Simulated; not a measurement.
System: Ca2ZnN2 (I4/mmm, No. 139). Method: r²SCAN (plane waves, PAW).

Numerical settings: plane-wave cutoff 500 eV, 16×16×16 k mesh, Fermi–Dirac smearing 0.05 eV, scalar-relativistic PAW data made under PBE.

Cell (relaxed at this level):

```yaml
crystal:
  lattice:
    - [-1.78553, 1.78553, 6.25291]
    - [1.78553, -1.78553, 6.25291]
    - [1.78553, 1.78553, -6.25291]
  atoms:
    - { symbol: Ca, position: [0.66310, 0.66310, 0.00000] }
    - { symbol: Ca, position: [0.33690, 0.33690, 0.00000] }
    - { symbol: Zn, position: [0.00000, 0.00000, 0.00000] }
    - { symbol: N, position: [0.85448, 0.85448, 0.00000] }
    - { symbol: N, position: [0.14552, 0.14552, 0.00000] }
```

### Question
What does this level give for the band gap?

### Answer

- band gap = 1.01 eV (on the SCF k mesh)

Measured, for comparison: band gap 1.6 eV (temperature not stated, no zero-point or thermal correction; as tabulated in Kumar and Gautam (2023), arXiv:2209.12458). Computed (rounded) less measured: band gap -0.59 eV.

Static lattice: no zero-point or thermal effects.
